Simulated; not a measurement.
Amorphous In₂₄O₃₈Ge, 63 atoms at 6.39 g/cm³, one PBE-relaxed geometry, zone centre. Methods: PBE, scalar-relativistic without spin-orbit coupling; r2SCAN, scalar-relativistic without spin-orbit coupling; HSE06, scalar-relativistic without spin-orbit coupling. Plane waves to 420 eV (r2SCAN 500 eV); exact exchange is cut at the cell's faces. At PBE the levels at the filled edge of the gap are localised (band-tail or defect states), and the nearest spread-out levels lie 0.7 eV apart at the zone centre. The spacing between the highest filled and lowest empty level is a value of this cell at the zone centre. All rungs ran without spin polarisation.

The cell was made by melting and quenching with the CHGNet potential and then relaxed with DFT. O atoms were pushed apart under 1.9 Å during the dynamics, to hinder bonds among them. The hot cell started wider than the set density and was brought back towards it in steps. It is the lowest in DFT energy of 2 quenches. It is a model cell: composition and starting density were chosen by hand, and all elements were melted together. No dispersion term was used. Its density started from a set value of 6.39 and ended at 6.39 g/cm³. Cooling (nominally 280 K/ps over its main leg) ran many orders faster than in experiment, which tends to leave more defects and strain. One small periodic cell is one sample of the glass; other quenches scatter about these values. The volume was held where the preparation left it, at a PBE pressure of -0.5 GPa (tension). Stress components on the final sampling reach 1.6 GPa.

The relaxation ran on the zone centre alone. At PBE the level gap is 0.34 eV on a 2×2×2 Γ-centred mesh, and the spacing at the zone centre alone 0.39 eV.

### Question
What zone-centre spacing does r2SCAN give, roughly?

### Answer
0.81 eV (+0.42 eV against PBE).

### Question
What zone-centre spacing does HSE06 give, roughly?

### Answer
1.78 eV (+1.39 eV against PBE).

The highest filled and the lowest empty state spread over these numbers of atoms (participation numbers): PBE: 5.4 and 57.1; r2SCAN: 6.8 and 58.3; HSE06: 7.0 and 58.1.
